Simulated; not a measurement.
Consider Pt in the fcc (Cu type) structure (space group Fm-3m, No. 225; a = 3.972 Å; relaxed with 0.1 eV smearing). Axes: x, y, z lie along the cube axes.

Level of theory: PBE/PAW, spin-orbit coupling left out.

For the base:

Shortest interatomic distance: 2.809 Å

One thing is altered: uniaxial stress, 3 GPa tension along x; all other stress components relax to zero.

Problem. What happens to the shortest interatomic distance?

Solution. The shortest interatomic distance shrinks by 0.0244 Å, from 2.809 Å to 2.784 Å.

Problem. Estimate the effect on the mean lateral Poisson ratio.

Solution. The mean lateral Poisson ratio comes out as 0.39.

Problem. What happens to the energy relative to the base?

Solution. The energy rises by 3.2 meV/atom.

Load acts through the strain it causes; cell and atoms are relaxed under it. Beyond what the load breaks, stability against distortions was not tested. The final runs are not spin-polarised.
